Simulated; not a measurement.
Base system: ZnSiP2 in the chalcopyrite structure (space group I-42d, No. 122; a = 5.353 Å, c = 10.445 Å). Axes: x, y, z lie along a, b, c of the conventional cell.

All numbers come from PBEsol, PAW, 420 eV (spin-orbit coupling left out).

It is then changed as follows: the cell is stretched by 2.25 % along x with no lateral relaxation, atoms relaxed at fixed cell.

Q: Predict the stress tensor and what it implies for the stiffness.

A: Stress of the strained cell less that of the base (GPa, compression positive):
```
  -3.15    0.00    0.00
   0.00   -1.33    0.00
   0.00    0.00   -1.42
```

Then −Δσ_ii/ε with ε = 0.0225 gives secant stiffness values (nonlinear terms included at this strain): C11 ≈ 140 GPa, C12 ≈ 59 GPa and C13 ≈ 63 GPa.

As a check, the harmonic strain energy −½ V₀ Δσ:ε is 4.1 meV/atom; the computed energy rise is 4.2 meV/atom.

Whether these cells are dynamically stable was not tested.
